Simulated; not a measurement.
```xyz
32
Lattice="4.0642 0.0000 0.0000 0.0000 5.7418 0.0000 0.0000 0.0000 33.4524" Properties=species:S:1:pos:R:3 pbc="T T T"
Ge     0.0000     0.0558     0.2280
Ge     2.0321     1.4566    -0.0106
Ge     2.0321     2.7295     2.1207
Ge     0.0000     4.1623     2.1194
Ge     0.0000    -0.1117     4.1473
Ge     2.0321     1.3249     4.1700
Ge     2.0321     2.7534     6.2064
Ge     0.0000     4.1916     6.1905
Ge     0.0000    -0.1169     8.2318
Ge     2.0321     1.3219     8.2452
Ge     2.0321     2.7527    10.2848
Ge     0.0000     4.1920    10.2733
Ge     0.0000    -0.1182    12.3141
Ge     2.0321     1.3211    12.3256
Ge     2.0321     2.7540    14.3671
Ge     0.0000     4.1928    14.3537
Ge     0.0000    -0.1175    16.3925
Ge     2.0321     1.3207    16.4083
Ge     2.0321     2.7592    18.4515
Ge     0.0000     4.1957    18.4289
Ge     0.0000    -0.1414    20.4782
Ge     2.0321     1.2915    20.4794
Ge     2.0321     2.9267    22.3709
Ge     0.0000     4.3275    22.6094
Mg     0.0000     0.1660    24.7090
Se     2.0321     1.7475    24.6523
Mg     2.0321     3.1479    26.8649
Se     0.0000     4.6771    26.9795
Mg     0.0000     0.2770    29.1864
Se     2.0321     1.8062    29.0718
Mg     2.0321     3.0369    31.3423
Se     0.0000     4.6183    31.3990
```

Method: PBE (plane waves to 420 eV, PAW). Scalar-relativistic, without spin–orbit coupling; PBE gaps are too small against experiment. Its k-point mesh 8×6×1, Fermi–Dirac width 0.01 eV.

This cell holds two materials in layers. Name them, and give its gap.

A (110) superlattice of 12 layers of Ge and 4 of MgSe (both in the zinc blende type), in-plane lattice that of GaAs; the cell holds Ge24Mg4Se4 (MgSe held in this type, which need not be the stable form); the substrate's cell, relaxed on its own mesh, departs from cubic by 0.1 %.
| Property | Result |
|---|---|
| strain of bulk Ge held on this lattice, in plane and along the normal | -0.24 and -0.34 %, then +0.22 % |
| strain of bulk MgSe held on this lattice, in plane and along the normal | -4.13 and -4.23 %, then +4.22 % |
| PBE gap of the superlattice over the mesh and listed points off it | under 0.05 eV, a closing that PBE's small gaps can cause |
| band offsets | not given, since the middle of a layer isn't like its bulk (the averaged potential bends, or planes rumple or pair) |
